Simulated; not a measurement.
Band structure of a (001) slab of MgF2 (cut from a parent of space group no. 205; 12 atoms in the cell).

```
MgF2
1.0
    4.94116     0.00000     0.00000
    0.00000     4.94116     0.00000
    0.00000     0.00000    20.11080
Mg F
4 8
Direct
  0.00000   0.50000   0.43769
  0.50000   0.50000   0.56231
  0.50000   0.00000   0.43769
  0.00000   0.00000   0.56231
  0.33993   0.16007   0.52241
  0.66007   0.83993   0.60220
  0.16007   0.83993   0.39780
  0.83993   0.16007   0.47758
  0.83993   0.33993   0.60220
  0.16007   0.66007   0.52241
  0.66007   0.66007   0.47758
  0.33993   0.33993   0.39780
```

Computed with PBE (plane waves, PAW).

Settings: basis.ecutwfc = 30.9 Ry; kpoints.mp_grid.grid = 5 5 1; hamiltonian.xc = pbe; hamiltonian.pseudopotentials = {kind: paw} (the program's default PAW files); scf.occupations.method = methfessel_paxton; scf.occupations.width = 0.0073 Ry; kpoints.band_path.path = [[0.5, 0.5, 0.0], [0.0, 0.0, 0.0], [0.0, 0.5, 0.0], [0.5, 0.5, 0.0]]; kpoints.band_path.npoints = 16; efield.axis = 3; efield.dipole_correction = true.

The starting cell comes from a database of computed structures (which also holds hypothetical and non-ambient phases and stackings), without a prior relaxation at this level. The slab is cut from that crystal, and its faces are unrelaxed. Its lattice was rescaled in the plane by a random factor within 2.5 % of one. Spin polarisation is off, though cut faces can carry moments; a gap of a slab can lie between surface states.

### Question
Predict the gap along the standard path and the places of the band edges.

### Answer
The gap along the path is 4.69 eV, direct at Γ to within 0.01 eV.

Levels in eV from the top of the valence band on the path, bands 45 to 52:
```csv
point,45,46,47,48,49,50,51,52
M,-0.53,-0.53,-0.53,-0.53,7.40,7.40,7.40,7.40
Γ,-0.64,-0.45,-0.02,0.00,4.69,5.49,7.50,7.95
X,-0.56,-0.56,-0.48,-0.48,6.46,6.46,6.81,6.81
```

Keys are those of the program.
